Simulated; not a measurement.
Start from AlP in the zinc blende structure (space group F-43m, No. 216).

```yaml
crystal:
  lattice:
    - [0.00000, 2.73931, 2.73931]
    - [2.73931, 0.00000, 2.73931]
    - [2.73931, 2.73931, 0.00000]
  atoms:
    - { symbol: P, position: [0.25000, 0.25000, 0.25000] }
    - { symbol: Al, position: [0.00000, 0.00000, 0.00000] }
```

Method: r2SCAN (PAW, no spin-orbit coupling).

Base values:

| Quantity | Result |
|---|---|
| Pressure | 0.00 GPa |
| Width of the top valence band | 2.85 eV |
| Gap character | indirect, Γ → X |

The change: an isotropic linear strain of +1.41 %, atoms relaxed at fixed cell.

Question: Predict the new energy relative to the base, pressure, width of the top valence band, gap character and mean gap deformation potential ΔEg/Δln V.

Answer: The energy goes up by 10 meV/atom; the pressure goes from zero to -3.49 GPa; the width of the top valence band drops by 0.13 eV (2.85 eV → 2.72 eV); the gap character stays indirect, Γ → X; the mean gap deformation potential ΔEg/Δln V comes out as +1.7 eV.

No phonon test of stability was made.
